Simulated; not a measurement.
Starting geometry of a relaxation of a model of amorphous In8Ga8Zn8O32, as a machine-learned potential (CHGNet) left it. It is a model cell: composition and starting density were chosen by hand, and all elements were melted together.

```xyz
56
Lattice="9.1331 0.0000 0.0000 0.0000 9.1331 0.0000 0.0000 0.0000 9.1331" Properties=species:S:1:pos:R:3 pbc="T T T"
In     3.5701     3.9641     1.6309
In     0.6955     2.2601     1.8497
In     4.7325     6.7773     3.5277
In     3.3047     1.2422     8.9378
In     1.1806     7.5358     7.8249
In     8.8830     1.4369     7.9160
In     6.5768     2.6727     1.8390
In     8.3287     3.3929     5.2229
Ga     4.3795     5.3880     6.9543
Ga     1.8060     8.0598     1.9989
Ga     0.5222     0.0277     4.7316
Ga     6.0193     5.9311     0.7683
Ga     2.3338     2.4569     6.0460
Ga     0.1174     5.3800     1.1730
Ga     6.2935     0.5405     4.5763
Ga     3.7549     0.9251     3.1983
Zn     5.7065     2.4349     7.5049
Zn     7.7293     5.0077     7.6923
Zn     8.0604     8.4979     2.2246
Zn     4.0746     8.5483     6.6335
Zn     7.8705     7.2036     5.7385
Zn     2.0121     5.7898     5.4462
Zn     4.8283     3.4448     4.7777
Zn     6.7040     8.7396     8.8652
O      1.4768     4.3133     1.8884
O      4.0280     5.4732     4.9949
O      8.2979     8.5027     7.5761
O      0.2638     5.7719     8.4841
O      4.3073     6.0166     1.5558
O      0.8261     0.3273     2.9039
O      6.3399     2.1742     5.3963
O      0.9137     7.5017     5.5839
O      2.6640     0.7883     6.9536
O      5.1900     0.4503     8.0028
O      6.5609     7.6145     1.3115
O      7.9094     1.1095     0.8710
O      5.2337     3.9098     2.9476
O      2.9098     1.8416     1.8334
O      3.3476     2.0940     4.5303
O      5.8275     5.8219     8.0261
O      0.3214     6.9751     2.1031
O      5.5934     0.9055     2.8729
O      3.1101     6.7669     7.1227
O      4.9307     2.8532     0.3053
O      1.2869     4.0133     5.7230
O      8.2815     2.8396     3.1733
O      7.6253     3.0463     7.4627
O      7.8501     8.6466     4.3445
O      2.2213     8.4829     0.2700
O      0.4232     1.5521     5.7553
O      1.3378     2.2561     8.9280
O      7.5887     5.3472     5.7128
O      5.3237     8.1587     5.1536
O      4.0803     3.5245     6.8067
O      7.4412     4.7297     1.0563
O      3.2291     8.2420     3.1762
```

Computed with PBE, scalar-relativistic without spin-orbit coupling (plane waves to 420 eV, PAW). Sampling: the zone centre alone; Fermi-Dirac width 0.02 eV; no spin polarisation. The cell may change its volume, not its shape.

Neighbours within In-In 3.12 Å, In-Ga 2.90 Å, In-Zn 2.90 Å, In-O 2.58 Å, Ga-Ga 2.68 Å, Ga-Zn 2.68 Å, Ga-O 2.42 Å, Zn-Zn 2.68 Å, Zn-O 2.46 Å, O-O 1.58 Å count as bonded. Two cations that share two anions don't count as bonded, nor two that share one unless they lie closer than In-In 3.04 Å, In-Ga 2.82 Å, In-Zn 2.82 Å, Ga-Ga 2.61 Å, Ga-Zn 2.61 Å, Zn-Zn 2.61 Å.

Question: What does the relaxation do?

Answer: The energy falls by 4 meV/atom in 14 steps, and the largest force component goes from 0.27 to 0.013 eV/Å. Self-consistency was reached. The volume changes by -0.2 %, to 760.5 Å³ (the energy change holds a step of up to some meV/atom where a fresh plane-wave basis is taken at the new cell). Stress components of up to 1.9 GPa stay. Mean coordination at one set of cut-offs (metal atoms count anions alone where O, N, F or Cl are present): In 5.38 to 5.38, Ga 4.12 to 4.12, Zn 4.38 to 4.25, O 3.47 to 3.44.

Question: Which 12 atoms move most, and how (Å, apart from the cell's own change and a common shift)?

Answer: 
```json
[
 {"atom": "Zn21", "dx": "0.18", "dy": "-0.35", "dz": "-0.62"},
 {"atom": "O27", "dx": "0.08", "dy": "0.15", "dz": "0.10"},
 {"atom": "O52", "dx": "-0.12", "dy": "-0.13", "dz": "-0.09"},
 {"atom": "Zn19", "dx": "-0.01", "dy": "0.10", "dz": "-0.10"},
 {"atom": "Zn22", "dx": "0.00", "dy": "-0.06", "dz": "0.12"},
 {"atom": "In6", "dx": "0.01", "dy": "0.09", "dz": "0.09"},
 {"atom": "O48", "dx": "-0.02", "dy": "-0.08", "dz": "-0.09"},
 {"atom": "O36", "dx": "0.03", "dy": "0.10", "dz": "0.06"},
 {"atom": "O51", "dx": "0.04", "dy": "0.10", "dz": "0.01"},
 {"atom": "In8", "dx": "-0.03", "dy": "-0.10", "dz": "0.02"},
 {"atom": "O35", "dx": "0.04", "dy": "0.05", "dz": "-0.08"},
 {"atom": "O32", "dx": "-0.06", "dy": "-0.06", "dz": "-0.06"}
]
```
